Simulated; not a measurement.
Base system: BAs in the zinc blende structure (space group F-43m, No. 216; a = 4.809 Å). Axes: x, y, z lie along the cube axes.

(Cell as relaxed with PBE.)

Levels (PAW, earlier PAW set): PBE (420 eV, no SOC); r2SCAN (500 eV, no SOC).

Each level relaxes its own structure.

```tsv
base	PBE	r2SCAN
volume per atom	13.91 Å³	13.67 Å³
lattice parameter a	4.809 Å	4.783 Å
band gap	1.21 eV	1.38 eV
```

It is then changed as follows: uniaxial strain ε_xx = +2.63 %, all other strain components held at zero, atoms relaxed at fixed cell.

| quantity | PBE | r2SCAN |
|---|---|---|
| energy relative to the base (free energy F) | +7.8 meV/atom | +8.4 meV/atom |
| stress (xx, yy, zz, yz, xz, xy; compression positive) | (-6.80, -1.45, -1.45, 0.00, 0.00, 0.00) GPa | (-7.38, -1.52, -1.52, 0.00, 0.00, 0.00) GPa |
| smallest direct gap | 3.09 eV | 3.26 eV |
| valence-band top at Γ (three highest levels, from the VBM) | 0.00, 0.00, -0.25 eV | 0.00, 0.00, -0.27 eV |

PBE's energy relative to the base lies 0.5 meV/atom below r2SCAN's; PBE's smallest direct gap lies 0.17 eV below r2SCAN's. Neither level is exact; r2SCAN is the comparison here, not a measurement.

Whether these cells are dynamically stable was not tested.
